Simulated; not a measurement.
## Cubic perovskite TlCdF3

Computed with rVV10 (PAW).

Settings: plane-wave cutoff 520 eV, 8×8×8 k mesh, Fermi–Dirac smearing 0.01 eV, scalar-relativistic PAW data made under PBE.

Cell: relaxed at this level.

For cubic perovskite TlCdF3, the equilibrium volume per atom is 17.64 Å³/atom and the bulk modulus B0 comes out as 65.9 GPa. The band gap is 3.64 eV. The smallest direct gap on the k points sampled comes out as 4.04 eV. The direct gap at Γ is 6.13 eV and the lattice parameter a is 4.451 Å. The pressure derivative B′ of the bulk modulus is 4.9.

Spin–orbit coupling is not included; with these elements it can move the gap by several tenths of an eV or more.

Static lattice: no zero-point or thermal effects.

Computing time: around 80 core-seconds (rough).

The program is an electronic-structure code.
